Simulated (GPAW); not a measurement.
**Worked example: self-consistent single point of Lu (P-1, 2 atoms in the cell) in GPAW**

Computed with PBE, GPAW PAW datasets PBE (gpaw-data 1.0.1) (plane waves; GPAW 25.7.0).

The input file:

```python
from ase import Atoms
from ase.units import GPa
from gpaw import GPAW

atoms = Atoms(['Lu', 'Lu'],
              cell=[[3.518050, 0.000000, 0.000000],
                    [-1.759025, 3.046721, 0.000000],
                    [0.000000, 0.000000, 5.446080]],
              scaled_positions=[[0.333422, 0.665609, 0.251564],
                                [0.666578, 0.334391, 0.748436]],
              pbc=True)

calc = GPAW(mode={'name': 'pw', 'ecut': 850},
            xc='PBE',
            kpts={'size': (7, 7, 4), 'gamma': True},
            occupations={'name': 'fermi-dirac', 'width': 0.1},
            nbands=-8,
            convergence={'density': 1e-05, 'energy': 1e-05},
            symmetry={'symmorphic': False, 'tolerance': 0.0005},
            maxiter=150)

atoms.calc = calc

energy = atoms.get_potential_energy()
print('Energy (eV):', round(energy, 6))
forces = atoms.get_forces()
print('Forces (eV/Ang):')
print(forces.round(5))
stress = atoms.get_stress()
print('Stress (GPa, Voigt):', (stress / GPa).round(4))
```

Log, with long lists cut:

```
Input parameters:
  convergence: {density: 1e-05,
                energy: 1e-05}
  kpts: {gamma: True,
         size: (7, 7, 4)}
  maxiter: 150
  mode: {ecut: 850,
         name: pw}
  nbands: -8
  occupations: {name: fermi-dirac,
                width: 0.1}
  symmetry: {symmorphic: False,
             tolerance: 0.0005}
  xc: PBE

species:
  Lu:
    name: Lutetium
    Z: 71.0
    valence: 25
    core: 46
    charge: 0.0
    file: Lu.PBE.gz

    # Using partial waves for Lu as LCAO basis

Reference energy: -792574.470296  # eV

Spin-paired calculation

Convergence criteria:
 Maximum [total energy] change in last 3 cyles: 1e-05 eV / valence electron
 Maximum integral of absolute [dens]ity change: 1e-05 electrons / valence electron
 Maximum integral of absolute [eigenst]ate change: 4e-08 eV^2 / valence electron
 Maximum number of scf [iter]ations: 150

Symmetries present (total): 2
Symmetries with fractional translations: 0
196 k-points: 7 x 7 x 4 Monkhorst-Pack grid + [0.000000,0.000000,1/8]
99 k-points in the irreducible part of the Brillouin zone
       k-points in crystal coordinates                weights
   0:     0.00000000    0.00000000    0.00000000          1/196
   1:     0.00000000    0.00000000    0.25000000          2/196
   2:     0.00000000    0.00000000    0.50000000          1/196
   [... 7 lines left out ...]
          ...
  98:     0.42857143    0.42857143    0.50000000          2/196

Wave functions: Plane wave expansion
  Cutoff energy: 850.000 eV
  Number of coefficients (min, max): 3256, 3355
  Pulay-stress correction: 0.000000 eV/Ang^3 (de/decut=0.000000)

Occupation numbers: Fermi-Dirac:
  width: 0.1000  # eV

Eigensolver

Densities:
  Coarse grid: 24*24*40 grid
  Fine grid: 48*48*80 grid
  Total Charge: 0.000000

Density mixing:
  Method: separate
  Backend: pulay
  Linear mixing parameter: 0.05
  old densities: 5
  Damping of long wavelength oscillations: 50

Hamiltonian:
  XC and Coulomb potentials evaluated on a 48*48*80 grid
  External potential:
    NoExternalPotential

XC parameters: PBE with 2 nearest neighbor stencil

Number of atoms: 2
Number of atomic orbitals: 40
Number of bands in calculation: 33
Number of valence electrons: 50
Bands to converge: occupied

Density initialized from atomic densities
  33 bands from LCAO basis set

Atomic positions and initial magnetic moments

Positions:
   0 Lu     0.002172    2.027925    1.370038    ( 0.0000,  0.0000,  0.0000)
   1 Lu     1.756853    1.018796    4.076042    ( 0.0000,  0.0000,  0.0000)

Unit cell:
           periodic     x           y           z      points  spacing
  1. axis:    yes    3.518050    0.000000    0.000000    24     0.1269
  2. axis:    yes   -1.759025    3.046721    0.000000    24     0.1269
  3. axis:    yes    0.000000    0.000000    5.446080    40     0.1362

  Lengths:   3.518050   3.518050   5.446080
  Angles:   90.000000  90.000000 119.999997

Effective grid spacing dv^(1/3) = 0.1363

     iter     time        total  log10-change:
                         energy   eigst   dens
iter:   1 --:--:--    -8.397949
iter:   2 --:--:--    -8.342124   -2.23  -1.74
iter:   3 --:--:--    -8.389032   -0.90  -1.76
iter:   4 --:--:--    -8.409723   -2.40  -2.11
iter:   5 --:--:--    -8.391293   -3.40  -2.08
iter:   6 --:--:--    -8.132412   -1.66  -2.10
iter:   7 --:--:--    -8.128471   -2.85  -2.79
iter:   8 --:--:--    -8.127466   -3.72  -2.98
iter:   9 --:--:--    -8.127425   -3.74  -3.16
iter:  10 --:--:--    -8.127505c  -4.69  -3.25
iter:  11 --:--:--    -8.127373c  -5.17  -3.72
iter:  12 --:--:--    -8.127348c  -5.41  -4.00
iter:  13 --:--:--    -8.127348c  -7.31  -4.06
iter:  14 --:--:--    -8.127357c  -6.31  -4.10
iter:  15 --:--:--    -8.127351c  -6.04  -4.41
iter:  16 --:--:--    -8.127353c  -6.30  -4.67
iter:  17 --:--:--    -8.127350c  -7.27  -4.71
iter:  18 --:--:--    -8.127350c  -7.47c -5.00
iter:  19 --:--:--    -8.127350c  -8.05c -5.03c

Converged after 19 iterations.

Dipole moment: (-0.000000, 0.000000, -0.000000) |e|*Ang

Energy contributions relative to reference atoms: (reference = -792574.470296)

Kinetic:         -1.350074
Potential:       +3.099920
External:        +0.000000
XC:              -9.618219
Entropy (-ST):   -0.099634
Local:           -0.209160
SIC:             +0.000000
--------------------------
Free energy:     -8.177166
Extrapolated:    -8.127350

Showing only first 2 kpts
 Kpt  Band  Eigenvalues  Occupancy
  0    23      5.85955    2.00000
  0    24      8.91843    0.00165
  0    25     10.40960    0.00000
  0    26     10.41782    0.00000

  1    23      5.27062    2.00000
  1    24      8.89779    0.00203
  1    25     10.22335    0.00000
  1    26     10.22663    0.00000

Fermi level: 8.20850

No gap
No difference between direct/indirect transitions
Energy (eV): -8.12735

Forces in eV/Ang:
  0 Lu   -0.00758    0.01115   -0.08201
  1 Lu    0.00758   -0.01115    0.08201

Stress tensor:
     0.000998     0.000124    -0.000009
     0.000124     0.001368     0.000013
    -0.000009     0.000013    -0.002500
Stress (GPa, Voigt): [ 0.16    0.2192 -0.4005  0.0021 -0.0014  0.0199]
```

The run converged in 19 iterations. GPAW prints stress with tension positive.

The starting cell comes from a database of computed structures (which also holds hypothetical and non-ambient phases and stackings), without a prior relaxation at this level. Its atoms were displaced at random from the sites of space group no. 194. Spin-orbit coupling is off.

Cost on one core of a shared machine: roughly 2 min.
